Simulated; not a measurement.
# monolayer SnSe, hypothetical litharge-type form (P4/nmm, not the known puckered layer): band-edge transport data

Consider the following.

```xyz
4
Lattice="5.0941 0.0000 0.0000 0.0000 5.0941 0.0000 0.0000 0.0000 18.7963" Properties=species:S:1:pos:R:3 pbc="T T T"
Sn     2.5471     0.0000    10.6514
Sn     0.0000     2.5471     8.1450
Se     0.0000     0.0000     9.3982
Se     2.5471     2.5471     9.3982
```

The numbers are results of r2SCAN, rigid bands (plane waves, PAW, scalar-relativistic), not measurements. Condition of this run: functional r2SCAN. Geometry: cell and atoms relaxed with r2SCAN.

```
Quantity                                             Result
----------------------------------------------  -----------
band gap                                            1.19 eV
electron conductivity mass (300 K, dilute)          1.51 mₑ
effective density of states N_c (300 K)         7.9e13 cm⁻²
Seebeck coefficient, n-type 1.9e12 cm⁻², 300 K    -463 μV/K
```

Rigid bands; masses and Seebeck coefficients take one relaxation time τ for all states and one kind of carrier; polarons and phonon drag are left out. Spin-orbit coupling is left out.
